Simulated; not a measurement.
**A computed series for AlNi3: pressure series**

Start from a hypothetical hexagonal form of AlNi₃ (space group P6_3/mmc, No. 194; weakly ferromagnetic (sensitive to the mesh)). The known phase of Ni₃Al is cubic (L1₂) and isn't the one computed here.

```
AlNi3
1.0
    5.00438     0.00000     0.00000
   -2.50219     4.33392     0.00000
    0.00000     0.00000     4.02655
Al Ni
2 6
Direct
  0.66667   0.33333   0.25000
  0.33333   0.66667   0.75000
  0.32870   0.16435   0.75000
  0.67130   0.83565   0.25000
  0.16435   0.32870   0.25000
  0.83565   0.67130   0.75000
  0.83565   0.16435   0.75000
  0.16435   0.83565   0.25000
```

Cell and atoms are relaxed at each pressure.

All numbers come from PBEsol (PAW; 420 eV plane waves; spin-orbit coupling left out).

```json
[
 {"P (GPa)": "-2.00", "V (Å³/atom)": "11.027"},
 {"P (GPa)": "-1.00", "V (Å³/atom)": "10.971"},
 {"P (GPa)": "0.30", "V (Å³/atom)": "10.900"},
 {"P (GPa)": "0.70", "V (Å³/atom)": "10.879"},
 {"P (GPa)": "1.50", "V (Å³/atom)": "10.837"},
 {"P (GPa)": "3.01", "V (Å³/atom)": "10.761"},
 {"P (GPa)": "5.01", "V (Å³/atom)": "10.664"},
 {"P (GPa)": "7.50", "V (Å³/atom)": "10.549"},
 {"P (GPa)": "10.00", "V (Å³/atom)": "10.441"}
]
```

Question: Fit a third-order Birch–Murnaghan equation of state.

Answer: Least squares on P(V) = (3B₀/2)[(V₀/V)^(7/3) − (V₀/V)^(5/3)]·[1 + (3/4)(B₀′ − 4)((V₀/V)^(2/3) − 1)] gives V₀ = 10.92 Å³/atom, B₀ = 203 GPa and B₀′ = 4.6.

Other magnetic orders, which the real material may have, were not ruled out. Load acts through the strain it causes; cell and atoms are relaxed under it. Stability against distortions was not tested. Competing high-pressure phases were not computed. Starting moments died away, wholly or in part, for the base; another magnetic solution may exist.
